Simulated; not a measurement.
Results of LDA (PAW) for PrSi2 (I4₁/amd, No. 141).

Settings: plane-wave cutoff 500 eV, 14×14×14 k mesh, Fermi–Dirac smearing 0.05 eV, spin-polarised start, scalar-relativistic PAW data made under PBE.

Cell (relaxed at this level):

Space group I4₁/amd, origin choice 1 (No. 141); a = b = 4.011 Å, c = 13.909 Å, α = β = γ = 90.00°

```tsv
atom	site	symmetry	x	y	z
Pr	4a	-4m2	0.0000	0.0000	0.0000
Si	8e	2mm.	0.0000	0.0000	0.4168
```
(The calculation used a cell of 6 atoms; values per cell refer to that cell.)

Predict the magnetic moment (largest site, within a sphere).


- magnetic moment (largest site, within a sphere): 1.92 μB

The run finds no gap.

Note: the magnetic order was assumed, not searched for or taken from measurement; the 4f shell is treated without U or exact exchange, so its levels and filling can be wrong.

Moments are spin moments.

Spin–orbit coupling is not included.

Static lattice: no zero-point or thermal effects.

It cost around 19 core-minutes (rough) of CPU time.
